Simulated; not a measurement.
Consider TiAl (space group P4/mmm, No. 123; a = 2.7963 Å, c = 4.0381 Å; relaxed with 0.1 eV smearing). Axes: x, y, z lie along a, b, c of the conventional cell.

All numbers come from PBEsol (PAW; 420 eV plane waves; no spin-orbit coupling).

Before the change:

- Pressure = 0.0 GPa
- Shortest interatomic distance = 279.6 pm

It is then changed as follows: the cell is compressed by 2.00 % along x with no lateral relaxation; the atoms relax in the strained cell.

Q: What does the calculation give for the energy relative to the base, pressure and shortest interatomic distance after the change?

A: The energy goes up by 4.3 meV/atom; the pressure (mean of the normal stresses, compression positive) goes from zero to 2.5 GPa; the shortest interatomic distance shrinks by 5.6 pm to 274.0 pm.

No phonon test of stability was made. The final runs are not spin-polarised.
